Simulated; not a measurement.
NH3 on monolayer 1H MoS2, one in a 3x3 cell, energies for each (79.0 Å²). Energies are against NH3(g), without zero-point or thermal terms; each row is named by its start.

Host crystal: monolayer 1H MoS2, with a band gap (PBE, scalar-relativistic without spin-orbit coupling).

Computed with PBE with D3(BJ) dispersion (plane waves to 420 eV, PAW).

Model: 31-atom slab, 2x2x1 mesh, Fermi-Dirac 0.01 eV, dipole correction, 1 atoms held, the rest relaxed; each run with such symmetry as its start has; no spin, no spin-orbit, no U.

A negative adsorption energy means that the adsorbate is more stable on the surface than in its reference. Starts that drift may end in the same place. Heights count from the host atoms within 0.3 Å of the top one.

| starting site | E_ads (eV) | height (Å) | nearest host atom (Å) | bonded to | change of the vacuum step (eV) | lateral drift (Å) |
|---|---|---|---|---|---|---|
| top S | ___ | ___ | S 3.41 | none within bonding distance | -0.50 | 0.5 |
| over Mo at depth 1.6 Å | -0.16 | 2.82 | S 3.37 | none within bonding distance | -0.74 | 0.0 |
| hollow S-S-S | -0.17 | 2.70 | S 3.27 | none within bonding distance | -0.76 | 0.0 |
| bridge S-S (span 3.2 Å) | -0.17 | 2.71 | S 3.27 | none within bonding distance | -0.75 | 0.9 |

Complete the blanks.


- top S, E_ads (eV): -0.12
- top S, height (Å): 3.37
